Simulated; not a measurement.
Adsorption energy and surface dipole of Cl on the 1x1 (101) (indexed on the two-atom tetragonal cell) surface of TiAl (cut with top plane Al + Ti), one in a 2x1 cell, started at the site 'top Al', worked from the runs' numbers; total energies count from the potentials' own zero.

Calculation: PBE (plane waves to 420 eV, PAW).

Set-up: 17 atoms, 7.1 Å thick at the start under the adsorbate (thin: gaps and levels are the slab's own); mesh 5x6x1; 0.1 eV smearing; dipole correction on; 8 atoms held, the rest relaxed; start symmetry kept, larger cells not searched; no spin, no spin-orbit, no U, no dispersion correction. At the end it is bonded to Al + 2 Ti. In PBE it is, or lies within 0.03 eV of, the lowest of the starts that converged.

| quantity | value |
|---|---|
| slab with the adsorbate | -25380.331 eV |
| clean slab, same cell and mesh | -24297.872 eV |
| reference, ½ Cl2(g) | -1079.444 eV |
| area of the cell | 27.99 Å² |
| change of the step from the bottom to the top vacuum level | 0.121 eV |

### Question
What is the adsorption energy against this reference?

### Answer
E(slab + adsorbate) − E(slab) − E(reference) = -3.01 eV, so in this state the adsorbate is more stable than in the reference, at a coverage of 3.57 a nm².

### Question
What dipole does adsorption add to the slab along the outward normal (Helmholtz relation, ε₀ = 0.005526 e/(V·Å))?

### Answer
p = −ε₀·A·ΔV = -0.019 e·Å = -0.09 D; its negative end points to the vacuum, which raises the vacuum level.
